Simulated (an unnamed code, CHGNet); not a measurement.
## How the enthalpy of formation of MoPt2 (Immm, No. 71) moves with the method

No measured value is used here.

```tsv
level (code)	value (eV/atom)
CHGNet-r²SCAN	-0.361
LDA (unnamed code)	[?]
PBE (unnamed code)	-0.374
PBE-D3(BJ) (unnamed code)	-0.388
r²SCAN-D4 (unnamed code)	-0.395
```

### Question
Complete the blanks.

### Answer

- LDA (unnamed code), value (eV/atom): -0.415

Density-functional levels without +SOC have no spin–orbit coupling, which shifts binding energies of heavy elements. CHGNet-r²SCAN, LDA, PBE, PBE-D3(BJ), r²SCAN-D4: the relaxation could not lower the start's symmetry, so the cell can be a saddle point above a distorted one. Each level is taken at its own relaxed cell. Cutoffs differ between the levels. The unnamed code's density-functional and Hartree–Fock values are scalar-relativistic unless marked +SOC, with PAW data made under PBE.

Machine-learned potentials (CHGNet-r²SCAN) are trained on DFT data: a solid inside that data is no test of them.
